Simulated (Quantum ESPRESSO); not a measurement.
Worked example: self-consistent single point of RuRh (P-6m2, 2 atoms in the cell) in Quantum ESPRESSO

Computed with PBEsol, PseudoDojo standard norm-conserving (PBESOL) pseudopotentials (plane waves; Quantum ESPRESSO).

The input file:

```fortran
&control
 calculation = 'scf',
 prefix = 'pwscf',
 outdir = './tmp',
 pseudo_dir = './',
 tprnfor = .true.,
 tstress = .true.,
/
&system
 ibrav = 4,
 celldm(1) = 5.2403833237,
 celldm(3) = 1.586454002338,
 nat = 2,
 ntyp = 2,
 ecutwfc = 90,
 occupations = 'smearing',
 smearing = 'fermi-dirac',
 degauss = 0.0099958,
/
&electrons
 conv_thr = 1.0e-11,
 mixing_beta = 0.3,
/
ATOMIC_SPECIES
Ru   101.0700  Ru.upf
Rh   102.9055  Rh.upf
ATOMIC_POSITIONS crystal
Ru    0.0000000000    0.0000000000    0.5000000000
Rh    0.6666666667    0.3333333333    0.0000000000
K_POINTS automatic
9 9 5  0 0 0
```

The program printed (abridged):

```
     G-vector sticks info
     --------------------
     sticks:   dense  smooth     PW     G-vecs:    dense   smooth      PW
     Sum         673     673    199                22839    22839    3681

     bravais-lattice index     =            4
     lattice parameter (alat)  =       5.2404  a.u.
     unit-cell volume          =     197.7185 (a.u.)^3
     number of atoms/cell      =            2
     number of atomic types    =            2
     number of electrons       =        33.00
     number of Kohn-Sham states=           21
     kinetic-energy cutoff     =      90.0000  Ry
     charge density cutoff     =     360.0000  Ry
     scf convergence threshold =      1.0E-11
     mixing beta               =       0.3000
     number of iterations used =            8  plain     mixing
     Exchange-correlation= PBESOL
                           (   1   4  10   8   0   0   0)

     crystal axes: (cart. coord. in units of alat)
               a(1) = (   1.000000   0.000000   0.000000 )
               a(2) = (  -0.500000   0.866025   0.000000 )
               a(3) = (   0.000000   0.000000   1.586454 )

     reciprocal axes: (cart. coord. in units 2 pi/alat)
               b(1) = (  1.000000  0.577350 -0.000000 )
               b(2) = (  0.000000  1.154701  0.000000 )
               b(3) = (  0.000000 -0.000000  0.630337 )

     ./Ru.upf
     Pseudo is Norm-conserving + core correction, Zval = 16.0
     Using radial grid of 1584 points,  6 beta functions with:

     ./Rh.upf
     Pseudo is Norm-conserving + core correction, Zval = 17.0
     Using radial grid of 1568 points,  6 beta functions with:

     atomic species   valence    mass     pseudopotential
     Ru               16.00   101.07000     Ru( 1.00)
     Rh               17.00   102.90550     Rh( 1.00)

     12 Sym. Ops. (no inversion) found

   Cartesian axes

     site n.     atom                  positions (alat units)
         1        Ru     tau(   1) = (   0.0000000   0.0000000   0.7932270  )
         2        Rh     tau(   2) = (   0.5000000   0.2886751   0.0000000  )

     number of k points=    36  Fermi-Dirac smearing, width (Ry)=  0.0100
                       cart. coord. in units 2pi/alat
        k(    1) = (   0.0000000   0.0000000   0.0000000), wk =   0.0049383
        k(    2) = (   0.0000000   0.0000000   0.1260673), wk =   0.0098765
        k(    3) = (   0.0000000   0.0000000   0.2521346), wk =   0.0098765
   [... 33 lines left out ...]

     Dense  grid:    22839 G-vectors     FFT dimensions: (  32,  32,  54)

     Initial potential from superposition of free atoms

     starting charge      32.9987, renormalised to      33.0000

     Self-consistent Calculation

     iteration #  1     ecut=    90.00 Ry     beta= 0.30
     Davidson diagonalization with overlap
     ethr =  1.00E-02,  avg # of iterations =  3.0

     Threshold (ethr) on eigenvalues was too large:
     Diagonalizing with lowered threshold

     Davidson diagonalization with overlap
     ethr =  8.45E-04,  avg # of iterations =  1.0

     total energy              =    -436.44767270 Ry
     estimated scf accuracy    <       0.29082992 Ry

     iteration #  2     ecut=    90.00 Ry     beta= 0.30
     Davidson diagonalization with overlap
     ethr =  8.81E-04,  avg # of iterations =  2.0

     total energy              =    -436.46281237 Ry
     estimated scf accuracy    <       0.02931493 Ry

     iteration #  3     ecut=    90.00 Ry     beta= 0.30
     Davidson diagonalization with overlap
     ethr =  8.88E-05,  avg # of iterations =  2.0

     total energy              =    -436.46786811 Ry
     estimated scf accuracy    <       0.00577794 Ry

   [... 8 blocks of this kind left out ...]

     iteration # 12     ecut=    90.00 Ry     beta= 0.30
     Davidson diagonalization with overlap
     ethr =  5.88E-13,  avg # of iterations =  1.0

     total energy              =    -436.46782225 Ry
     estimated scf accuracy    <          1.4E-11 Ry

     iteration # 13     ecut=    90.00 Ry     beta= 0.30
     Davidson diagonalization with overlap
     ethr =  1.00E-13,  avg # of iterations =  2.0

     End of self-consistent calculation

          k = 0.0000 0.0000 0.0000 (  2839 PWs)   bands (ev):

   -57.5853 -51.7166 -25.5837 -25.2181 -25.2181 -21.7080 -21.3711 -21.3711
    13.4725  15.4160  18.4827  18.4827  18.6639  19.2588  19.2588  19.4853
    19.4853  21.7910  21.7910  22.1280  29.9171

          k = 0.0000 0.0000 0.1261 (  2815 PWs)   bands (ev):

   -57.5851 -51.7170 -25.5729 -25.2179 -25.2179 -21.7235 -21.3715 -21.3715
    13.8704  15.5168  18.3451  18.3451  18.4920  18.9776  18.9776  19.9821
    19.9821  20.8566  21.7790  21.7790  31.6894

   [... 34 blocks of this kind left out ...]

     the Fermi energy is    21.2406 ev

!    total energy              =    -436.46782225 Ry
     estimated scf accuracy    <          5.6E-12 Ry
     smearing contrib. (-TS)   =      -0.01217417 Ry
     internal energy E=F+TS    =    -436.45564808 Ry

     The total energy is F=E-TS. E is the sum of the following terms:
     one-electron contribution =     -94.76814833 Ry
     hartree contribution      =      69.88338004 Ry
     xc contribution           =     -71.38203115 Ry
     ewald contribution        =    -340.18884864 Ry

     convergence has been achieved in  13 iterations

     Forces acting on atoms (cartesian axes, Ry/au):

     atom    1 type  1   force =    -0.00000000   -0.00000000    0.00000000
     atom    2 type  2   force =     0.00000000    0.00000000    0.00000000

     Total force =     0.000000     Total SCF correction =     0.000000

          total   stress  (Ry/bohr**3)                   (kbar)     P=     -216.26
  -0.00147958   0.00000000   0.00000000         -217.65        0.00        0.00
   0.00000000  -0.00147958   0.00000000            0.00     -217.65        0.00
   0.00000000   0.00000000  -0.00145113            0.00        0.00     -213.47

   JOB DONE.
```

The run converged in 13 iterations.

The starting cell comes from a database of computed structures (which also holds hypothetical and non-ambient phases and stackings), without a prior relaxation at this level. Its lattice was rescaled by a random factor within 2.5 % of one. Spin polarisation is off. With a pressure of about -22 GPa the cell is away from its equilibrium volume at this level.

Cost on one core of a shared machine: roughly 60 s.
